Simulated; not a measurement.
WS2 on BP-ML (WS2 trigonal-prismatic (1H); BP-ML is planar boron phosphide; facing S atop B, held by symmetry; BP-ML a predicted or substrate-bound sheet, here free; layers strained to one cell), space group P3m1.

```xyz
5
Lattice="3.2058 0.0000 0.0000 -1.6029 2.7763 0.0000 0.0000 0.0000 24.4900" Properties=species:S:1:pos:R:3 pbc="T T T"
B      0.0000     1.8509     8.9320
P      1.6029     0.9254     8.9336
S      0.0000     1.8509    12.4064
W      0.0000     0.0000    13.9639
S      0.0000     1.8509    15.5241
```

These are PBE+D3(BJ) (plane waves to 420 eV, PAW) values and carry that method's errors. No spin–orbit coupling; with elements this heavy it can move edges by tenths of an eV. Its k-point mesh 12×12×1, Fermi–Dirac width 0.01 eV. A dipole correction is on.

Task: List the levels next to the gap at Γ of this cell's own (folded) zone, from the top of the valence band (the table ends after a fixed count of bands, which can cut a degenerate set).

Result: 
```
band  E − E_v (eV)
----  ------------
v4          -2.132
v3          -1.652
v2          -1.652
v1          -0.343
c1           2.386
c2           2.386
c3           2.570
c4           2.570
```
